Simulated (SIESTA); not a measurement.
**Refining one setting for Rb2NaPdF6 (Fm-3m, 10 atoms in the cell)**

```
CELL_PARAMETERS angstrom
      0.00000     4.37078     4.37078
      4.37078     0.00000     4.37078
      4.37078     4.37078     0.00000
ATOMIC_POSITIONS crystal
  Rb 0.25000 0.25000 0.25000
  Rb 0.75000 0.75000 0.75000
  Na 0.50000 0.50000 0.50000
  Pd 0.00000 0.00000 0.00000
  F  0.23628 0.23628 0.76372
  F  0.76372 0.76372 0.23628
  F  0.76372 0.23628 0.23628
  F  0.23628 0.76372 0.76372
  F  0.23628 0.76372 0.23628
  F  0.76372 0.23628 0.76372
```
Moments meant for the start (each program seeds them in its own way; μB, in the order of the atoms Rb Rb Na Pd F F F F F F): 0.0 0.0 0.0 1.0 0.0 0.0 0.0 0.0 0.0 0.0.

Method of the run: LDA PW92, numerical atomic orbitals TZP, PseudoDojo LDA standard norm-conserving potentials (rewritten from UPF to PSML) (SIESTA).

The starting cell comes from a database of computed structures (which also holds hypothetical and non-ambient phases and stackings), without a prior relaxation at this level. With one magnetic atom in the cell only a parallel order is possible. Values carry the incompleteness of an atom-centred basis. In the base run, with a pressure of about -7 GPa the cell is away from its equilibrium volume at this level.

Held fixed: XC.functional = LDA; XC.authors = PW92; potentials = PseudoDojo LDA standard; PAO.BasisSize = TZP; PAO.EnergyShift = 0.01 Ry; kgrid.MonkhorstPack = 5 5 5 shifted by 0.5 0.5 0.5; OccupationFunction = MP; OccupationMPOrder = 0; ElectronicTemperature = 3156.43 K; Spin = polarized; MaxSCFIterations = 150; SCF.Mixer.Method = Pulay; SCF.Mixer.Weight = 0.1; SCF.Mixer.History = 8; SCF.DM.Tolerance = 1.0E-04.

ΔF is the free energy per atom less that of the last row (600 Ry).

```
MeshCutoff  ΔF (meV/atom)  pressure (GPa)  largest force (eV/Å)  size of the net moment (μB/atom)
----------  -------------  --------------  --------------------  --------------------------------
120 Ry              -0.58           -7.12                 0.511                              0.09
150 Ry              -0.23           -7.12                 0.509                              0.09
180 Ry               0.01           -7.15                 0.480                              0.09
210 Ry               0.01           -7.15                 0.480                              0.09
240 Ry               0.01           -7.15                 0.480                              0.09
270 Ry              -0.01           -7.14                 0.480                              0.09
300 Ry               0.06           -7.14                 0.484                              0.09
345 Ry              -0.03           -7.16                 0.484                              0.09
390 Ry              -0.03           -7.16                 0.484                              0.09
450 Ry               0.03           -7.11                 0.477                              0.09
525 Ry               0.03           -7.11                 0.477                              0.09
600 Ry               0.00           -7.09                 0.477                              0.09
```

Largest force within 0.005 eV/Å of the last row: from MeshCutoff = 450 Ry on; the one before it is off by 0.0075 eV/Å. The value it settles on is 0.477 eV/Å at this level of theory and with the other settings as held.
